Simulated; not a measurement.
## ZnO, carrier doping

Base system: ZnO in the wurtzite structure (space group P6_3mc, No. 186; a = 3.2352 Å, c = 5.2113 Å).

Carriers are added at fixed cell with a uniform background; the Fermi–Dirac width is that of 300 K.

The values are results of an electronic-structure code, r2SCAN, PAW, cutoff 500 eV, no spin-orbit coupling, earlier PAW set, not measurements.

Notes on the quantities. Fermi level from band edge: Fermi level relative to the doped band's edge (positive inside the band; to 0.05 eV).

| variant | Fermi level from band edge | gap between the host's bands |
|---|---|---|
| undoped | – | 1.23 eV |
| electrons 1.0×10^21 cm⁻³ | +1.10 eV | 1.21 eV |
| electrons 5.0×10^21 cm⁻³ | +2.35 eV | 1.13 eV |
| electrons 7.0×10^21 cm⁻³ | +2.75 eV | 1.09 eV |
| electrons 1.0×10^22 cm⁻³ | +3.20 eV | 1.02 eV |
| holes 1.0×10^21 cm⁻³ | +0.10 eV | 1.27 eV |
| holes 5.0×10^21 cm⁻³ | +0.30 eV | 1.43 eV |
| holes 7.0×10^21 cm⁻³ | +0.35 eV | 1.51 eV |
| holes 1.0×10^22 cm⁻³ | +0.40 eV | 1.63 eV |

Carriers are added with a uniform compensating background; total energy and stress of such cells depend on the potential's zero and are not compared; many-body gap narrowing is missing at this level. All runs are without spin polarisation, so a magnetic state of the holes, which dense holes in O 2p bands can favour, was not tested. Stability against distortions was not tested either.
